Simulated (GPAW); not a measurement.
Band structure of Li (P6_3/mmc, 4 atoms in the cell).

```
CELL_PARAMETERS angstrom
      3.08597     0.00000     0.00000
     -1.54299     2.67253     0.00000
      0.00000     0.00000    10.38989
ATOMIC_POSITIONS crystal
  Li 0.00000 0.00000 0.00000
  Li 0.00000 0.00000 0.50000
  Li 0.33333 0.66667 0.25000
  Li 0.66667 0.33333 0.75000
```

Method of the run: PBE, GPAW PAW datasets PBE (gpaw-data 1.0.1) (plane waves; GPAW).

Settings: mode = pw; ecut = 550 eV; xc = PBE; kpts = 16 16 5; mesh shift (steps) = 0 0 0; occupations.name = fermi-dirac; occupations.width = 0.1 eV; nbands = -10; convergence.density = 1e-05 e/electron; convergence.energy = 1e-05 eV/electron; symmetry.symmorphic = false; symmetry.tolerance = 0.0005; maxiter = 100; bandpath_npoints = 40.

The starting cell comes from a database of computed structures (which also holds hypothetical and non-ambient phases and stackings), without a prior relaxation at this level. Its lattice was rescaled by a random factor within 2.5 % of one.

Levels in eV from the Fermi level, bands 1 to 6:
```tsv
point	1	2	3	4	5	6
Γ	-3.48	-2.43	-2.43	-0.13	2.52	7.26
M	0.04	0.54	0.73	1.27	3.24	3.30
K	1.64	1.64	2.20	2.25	2.44	2.44
A	-3.22	-3.22	-1.18	-1.18	4.19	4.19
L	0.21	0.21	1.06	1.06	3.54	3.54
H	1.63	1.63	2.23	2.23	2.47	2.47
```

Bands cross the Fermi level along this path, so the cell is metallic at this level.
